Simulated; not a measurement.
Base system: Mg2Ge in the anti-fluorite structure (space group Fm-3m, No. 225; a = 6.421 Å).

One thing is altered: a negative pressure, −1 GPa.

Levels (PAW): PBE (420 eV, scalar-relativistic without spin-orbit coupling); PBE+SOC (420 eV, with spin-orbit coupling).

The geometry is relaxed with PBE.

| Item | Result |
|---|---|
| PBE smallest direct gap | 0.83 eV |
| PBE lowest conduction level above the VBM at special points | X 0.18 eV; K 0.69 eV; U 0.69 eV; Γ 0.83 eV |
| PBE valence-band top at Γ | 0.00, 0.00, 0.00 eV |

Task: Predict the smallest direct gap, hole mass, lowest conduction level above the VBM at special points and valence-band top at Γ from PBE+SOC.

Result: The smallest direct gap shrinks by 0.06 eV (0.83 eV → 0.77 eV); the hole mass (degenerate bands, along [100]) comes out as 0.081, 0.33 mₑ (at Γ); the lowest conduction level above the VBM at special points becomes X 0.12 eV; K 0.63 eV; U 0.63 eV; Γ 0.77 eV (PBE: X 0.18 eV; K 0.69 eV; U 0.69 eV; Γ 0.83 eV); the valence-band top at Γ (three highest Kramers pairs, from the VBM) goes from 0.00, 0.00, 0.00 eV to 0.00, 0.00, -0.19 eV. The threefold valence maximum splits by Δso ≈ 0.19 eV.

Single points use the geometry relaxed with PBE. The spin-orbit shifts are approximate. Load acts through the strain it causes; cell and atoms are relaxed under it. Effective masses come from finite differences of ±0.01 Å⁻¹. Stability against distortions was not tested. A zero or small gap of Mg2Ge can be the functional's error rather than a property of the material.
